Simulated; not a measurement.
Defect migration in epsilon TaN: Ta vacancy, neutral cell. Calculation: PBE, PAW (plane waves to 420 eV).

72-site cell at the relaxed PBE lattice, a 2×2×3 k-point mesh shifted by half a step along c, smearing 0.10 eV, spin-restricted, no finite-size correction. No zero-point or tunnelling terms. Spin-orbit coupling is left out. Forms of the defect that were not tried may lie lower.

Barriers: single points on a 4×4×4 k-point mesh shifted by half a step along c at the bands' geometries (they differ from the bands' own by up to 0.07 eV, and are uncertain by about as much).

The step: a nearby Ta atom hops onto the vacant site. Atoms about the jump, Cartesian Å from the middle of the jump, before and after:

| atom | x0 | y0 | z0 | x1 | y1 | z1 |
|---|---|---|---|---|---|---|
| Ta1 | 0.00 | 0.00 | 1.39 | 0.00 | 0.00 | -1.39 |
| N2 | 1.63 | 0.29 | 0.05 | 1.63 | 0.29 | -0.05 |
| N3 | -1.07 | 1.27 | 0.05 | -1.07 | 1.27 | -0.05 |
| N4 | -0.56 | -1.56 | 0.05 | -0.56 | -1.56 | -0.05 |
| Ta5 | -0.02 | 2.99 | 0.01 | -0.02 | 2.99 | -0.01 |
| Ta6 | 2.60 | -1.48 | 0.01 | 2.60 | -1.48 | -0.01 |
| Ta7 | -2.58 | -1.51 | 0.01 | -2.58 | -1.51 | -0.01 |
| Ta8 | 2.63 | 1.50 | 1.47 | 2.57 | 1.44 | 1.46 |
| Ta9 | 2.57 | 1.44 | -1.46 | 2.63 | 1.50 | -1.47 |
| Ta10 | -2.62 | 1.53 | 1.47 | -2.53 | 1.51 | 1.46 |
| Ta11 | -2.53 | 1.51 | -1.46 | -2.62 | 1.53 | -1.47 |
| Ta12 | -0.01 | -3.03 | 1.47 | -0.04 | -2.95 | 1.46 |
| Ta13 | -0.04 | -2.95 | -1.46 | -0.01 | -3.03 | -1.47 |
| N14 | -1.02 | 1.24 | 2.92 | -1.07 | 1.27 | 2.97 |
| N15 | 1.59 | 0.26 | 2.92 | 1.63 | 0.29 | 2.97 |
| N16 | -0.57 | -1.50 | 2.92 | -0.56 | -1.56 | 2.97 |
| N17 | -1.07 | 1.27 | -2.97 | -1.02 | 1.24 | -2.92 |
| N18 | 1.63 | 0.29 | -2.97 | 1.59 | 0.26 | -2.92 |
| N19 | -0.56 | -1.56 | -2.97 | -0.57 | -1.50 | -2.92 |
| N20 | 2.04 | 3.00 | -0.01 | 2.04 | 3.00 | 0.01 |
| N21 | -3.61 | 0.27 | -0.01 | -3.61 | 0.27 | 0.01 |
| N22 | 1.58 | -3.26 | -0.01 | 1.58 | -3.26 | 0.01 |

Q: Where do these atoms stand at the saddle point, and how high is it?

A: 
```tsv
atom	x	y	z
Ta1	0.00	0.01	0.00
N2	1.90	0.24	0.00
N3	-1.15	1.53	0.00
N4	-0.74	-1.75	0.00
Ta5	0.02	3.13	0.00
Ta6	2.70	-1.57	0.00
Ta7	-2.71	-1.54	0.00
Ta8	2.63	1.48	1.48
Ta9	2.63	1.48	-1.49
Ta10	-2.59	1.55	1.48
Ta11	-2.59	1.55	-1.49
Ta12	-0.03	-3.01	1.48
Ta13	-0.03	-3.01	-1.49
N14	-1.06	1.29	2.97
N15	1.65	0.28	2.97
N16	-0.58	-1.55	2.97
N17	-1.06	1.29	-2.97
N18	1.65	0.28	-2.97
N19	-0.58	-1.55	-2.97
N20	2.07	2.98	0.00
N21	-3.60	0.30	0.00
N22	1.55	-3.27	0.00
```
It lies 4.13 eV above the start and 4.13 eV above the end. The saddle point's order was not checked, and it lies on a symmetry element of the cell, where a band can be held.
